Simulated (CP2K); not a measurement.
**A short convergence ladder for P (Cmce, 4 atoms in the cell)**

```
CELL_PARAMETERS angstrom
      5.46767     0.00000     0.00000
     -4.47576     3.14053     0.00000
      0.00000     0.00000     4.35810
ATOMIC_POSITIONS crystal
  P  0.10170 0.89830 0.91940
  P  0.39830 0.60170 0.41940
  P  0.60170 0.39830 0.58060
  P  0.89830 0.10170 0.08060
```

Base method: PBE, GPW, DZVP-MOLOPT-SR-GTH basis, GTH-PBE potentials (GTH_POTENTIALS) (CP2K 2026.2).

Base settings: CUTOFF = 400 Ry; REL_CUTOFF = 60 Ry; SMEAR/METHOD = FERMI_DIRAC; ELECTRONIC_TEMPERATURE = 580.23 K; KPOINTS/SCHEME = MONKHORST-PACK 4 4 3; GAMMA_CENTERED = T; XC_FUNCTIONAL = PBE; P/BASIS_SET = DZVP-MOLOPT-SR-GTH-q5; P/POTENTIAL = GTH-PBE-q5; METHOD = GPW.

Core times come from one kind of shared machine, to one figure; runs under 30 s give none.

**The size of the supercell around a displaced atom**

On P (Cmce, 8 atoms in the cell), and larger cells.

Steps: 2 x 1 x 1 supercell, one P atom moved by 0.02 angstrom along z; 2 x 2 x 1 supercell, one P atom moved by 0.02 angstrom along z; then 2 x 2 x 2 with the same displacement. The k-meshes are 2 4 3, 2 2 3 and 2 2 2. The last step doubles the cell along z but only thins the mesh from 3 to 2 there, so it also makes the sampling along z denser, and its change isn't one of size alone.

Only quantities that move along the ladder and can be compared are tabulated.

```csv
atoms,largest change of a force by the displacement (eV/Å),core time / last (rough)
8,0.2368,0.3
16,0.2355,0.6
32,0.2307,1
```

Smallest size that holds the largest change of a force by the displacement within 0.002 eV/Å: not settled: the last two steps still differ by 0.0048 eV/Å, over half the tolerance, so the ladder does not show it.

On the base run: the starting cell has typed, rounded lattice constants, without a prior relaxation at this level. Its lattice was rescaled by up to half a per cent. Values carry the incompleteness of an atom-centred basis. In the base run, with a pressure of about 4 GPa the cell is away from its equilibrium volume at this level.

Geometry of the run shown, against that cell: 2 x 2 x 2 supercell, one P atom moved by 0.02 angstrom along z.
